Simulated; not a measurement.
A computed series for ZnCu: response to strain

The reference is ZnCu in the CsCl type structure (space group Pm-3m, No. 221; a = 2.964 Å; relaxed with 0.1 eV smearing). Axes: x, y, z lie along the cube axes.

Strains are applied to the cell and any free atomic positions relax; under biaxial strain the out-of-plane vector relaxes too.

All numbers come from an electronic-structure code, PBE, PAW, cutoff 420 eV, spin-orbit coupling left out.

Candidates:
(a) biaxial strain +0.42 %, plane normal [111], relaxed out of plane
(b) biaxial strain −0.83 %, plane normal [111], relaxed out of plane
(c) biaxial strain +1.25 %, plane normal [111], relaxed out of plane
(d) biaxial strain −2.50 %, plane normal [111], relaxed out of plane
(e) biaxial strain +2.08 %, plane normal [111], relaxed out of plane

Notes on the quantities. in-plane stress: mean in-plane stress (compression positive).

**Question.** Order them by in-plane stress, highest first.

**Answer.** (d) biaxial strain −2.50 %, plane normal [111], relaxed out of plane (+7.1 GPa), (b) biaxial strain −0.83 %, plane normal [111], relaxed out of plane (+2.2 GPa), (a) biaxial strain +0.42 %, plane normal [111], relaxed out of plane (-1.1 GPa), (c) biaxial strain +1.25 %, plane normal [111], relaxed out of plane (-3.1 GPa), (e) biaxial strain +2.08 %, plane normal [111], relaxed out of plane (-4.9 GPa)

Stability against distortions was not tested. The final runs are not spin-polarised.
